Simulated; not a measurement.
Step by step: formation energy of Al3V (I4/mmm) from the elements

This concerns the formation energy of Al3V (I4/mmm) from the elements. Reaction: V (bcc) + 3 Al (fcc) → Al3V (I4/mmm). Negative: the products are lower in energy. The value is per atom of the solid.

Al3V (I4/mmm), 4 atoms in the cell; this is a cell from a database of computed structures that this text hasn't matched to a measured one; spin state with PBE: no moments. Conventional cell: a = b = 3.769 Å, c = 8.311 Å, α = β = γ = 90.00°.

Method: PAW, neutral cells at 0 K with nuclei at rest, on structures from PBE. The program runs with its default PAW set. A dispersion term (D3(BJ), or D4 for r2SCAN) was computed beside these levels and is taken off wherever the name lacks it.

Total energies of the cells in eV, at zero smearing width. They compare only within one column; the weights balance every element.

```json
[
 {"cell": "Al3V (I4/mmm)", "atoms": "4", "weight": "+1", "PBE": "-4526.05582"},
 {"cell": "V (bcc)", "atoms": "1", "weight": "−1", "PBE": "-2912.41139"},
 {"cell": "Al (fcc)", "atoms": "1", "weight": "−3", "PBE": "-537.50370"}
]
```

PBE: (-4526.05582) − (-2912.41139) − 3 × (-537.50370) = -1.133 eV; dividing by 4 atoms gives -0.28 eV/atom.

What follows from the PBE value: A formula unit of Al3V has 4 atoms, so it forms with -0.2833 × 4 = -1.133 eV, or -109.3 kJ/mol at 96.485 kJ/mol per eV.
